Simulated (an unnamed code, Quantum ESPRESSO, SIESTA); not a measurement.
## Code comparison for Mg2Sn (Fm-3m, 3 atoms in the cell)

Relaxation of cell and atoms.

```
CELL_PARAMETERS angstrom
      0.00000     3.38068     3.38068
      3.38068     0.00000     3.38068
      3.38068     3.38068     0.00000
ATOMIC_POSITIONS crystal
  Mg 0.25000 0.25000 0.25000
  Mg 0.75000 0.75000 0.75000
  Sn 0.00000 0.00000 0.00000
```

Shared settings, as the unnamed code writes them: kpoints.mp_grid.grid = 9 9 9; scf.occupations.method = fermi_dirac; scf.occupations.width = 0.02 eV. Potentials and cutoffs stand in the table.

| code | model | final volume (Å³/atom) | cutoff |
|---|---|---|---|
| SIESTA | GGA PBE, numerical atomic orbitals DZP, PseudoDojo PBE standard norm-conserving potentials (rewritten from UPF to PSML) | 28.08 | grid 300 Ry |
| unnamed code | PBE, default PAW files | 26.39 | default |
| Quantum ESPRESSO | PBE, SSSP 1.1.2 efficiency (PBE) pseudopotentials | 26.30 | 40 Ry |

The spread over the programs that give each value: final volume within 1.78 Å³/atom.

SIESTA uses small atom-centred bases, whose incompleteness enters pressures, forces and empty levels differently from a plane-wave cutoff. The programs treat the finite-basis stress differently while the cell relaxes: the unnamed code adds an estimate of it.

The starting cell has typed, rounded lattice constants, without a prior relaxation at this level. Its lattice was rescaled by a random factor within 2.5 % of one.

Keys are those of the unnamed code.
